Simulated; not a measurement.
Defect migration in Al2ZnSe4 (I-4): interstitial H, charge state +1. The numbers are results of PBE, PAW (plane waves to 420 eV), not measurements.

Cell of 56 host sites held at the relaxed PBE lattice; the Γ point alone; Fermi-Dirac width 0.01 eV, spin-restricted; finite-size errors left in. Energies are static. The charge state is imposed; whether it is stable for some Fermi level was not computed. Sites that were not tried may lie lower.

The step: several atoms move together, H the farthest; the atom moves 2.76 Å along (0.32, -0.18, 0.17) of the unit cell; the moving atom starts with neighbours Se at 1.49 Å and ends with Se at 1.50 Å. On the band's own sampling the forward barrier is 0.63 eV. Harmonic modes of the moving H atom alone, all others held, come from finite differences of 0.015 Å. The saddle point's order was not checked.

**Question.** Which three frequencies does the atom have at the start and at the saddle point?

**Answer.** start 13.2, 16.0, 65.8 THz; saddle point 8.4i, 14.5 and 68.0 THz.

**Question.** What attempt frequency and zero-point change of the barrier follow from these modes alone, and what classical rate at 700 K?

**Answer.** ν = (13.2 × 16.0 × 65.8) / (14.5 × 68.0) ≈ 14 THz. The zero-point energy changes the barrier by h/2 × (82.5 − 95.0) THz = -0.026 eV. The classical rate is ν exp(−0.63/0.0603) ≈ 4e8 s⁻¹. One atom's modes give a rough prefactor, not that of the whole cell.
